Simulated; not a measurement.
The starting structures come from a database of crystals and need not be the phases stable at ambient conditions.

```yaml
crystal:
  lattice:
    - [2.95072, 0.00000, 0.00000]
    - [0.00000, 2.95072, 0.00000]
    - [0.00000, 0.00000, 3.45371]
  atoms:
    - { symbol: Mn, position: [0.00000, 0.00000, 0.00000] }
    - { symbol: Pt, position: [0.50000, 0.50000, 0.50000] }
```

Space group of this cell: P4/mmm. The cell is taken as given; by PBEsol its mean pressure is -7.0 GPa.

Signs of the converged moments (0: under 0.4 μB), in the order of the atoms: + +.

All runs by the program, plane waves and fully relativistic PAW; the base is PBEsol with self-consistent spin-orbit coupling. Axes are those of the conventional cell.

| run | moment of the collinear pre-run (μB a cell) | E(a) − E(c) (meV a cell) | E(a+b) − E(c) (meV a cell) |
|---|---|---|---|
| base | 4.39 | 1.7 | 1.7 |
| LDA in place of PBEsol | 4.34 | ? | ? |
| PBE in place of PBEsol | 4.39 | 1.6 | 1.6 |
| c shortened by 3 % at fixed volume | 4.40 | 0.20 | 0.17 |
| c stretched by 3 % at fixed volume | 4.35 | ? | ? |

What belongs in the gaps?


- c stretched by 3 % at fixed volume, E(a) − E(c) (meV a cell): 3.3
- c stretched by 3 % at fixed volume, E(a+b) − E(c) (meV a cell): 3.2
- LDA in place of PBEsol, E(a) − E(c) (meV a cell): 2.1
- LDA in place of PBEsol, E(a+b) − E(c) (meV a cell): 2.1
